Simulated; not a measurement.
SiO2 (P4₃2₁2, No. 96), treated with PBEsol (plane waves, PAW).

Numerical settings: plane-wave cutoff 520 eV, 8×8×6 k mesh (along the axes of the cell as run), Fermi–Dirac smearing 0.01 eV, scalar-relativistic PAW data made under PBE.

Cell (relaxed at this level):

```cif
data_O8Si4
_chemical_formula_sum 'Si4 O8'
_space_group_name_H-M_alt 'P43212'
_space_group_IT_number 96
_space_group_name_Hall 'P 4nw 2abw'
_cell_length_a 5.03177
_cell_length_b 5.03177
_cell_length_c 7.01649
_cell_angle_alpha 90.000
_cell_angle_beta 90.000
_cell_angle_gamma 90.000
loop_
_atom_site_label
_atom_site_type_symbol
_atom_site_symmetry_multiplicity
_atom_site_Wyckoff_symbol
_atom_site_fract_x
_atom_site_fract_y
_atom_site_fract_z
_atom_site_occupancy
Si1 Si 4 a 0.20244 0.20244 0.00000 1
O1 O 8 b 0.39914 0.26021 0.17780 1
```

### Question
Give the computed band gap.

### Answer

- band gap = 5.57 eV (direct)

Static lattice: no zero-point or thermal effects.

Computing time: around 50 core-seconds (rough).
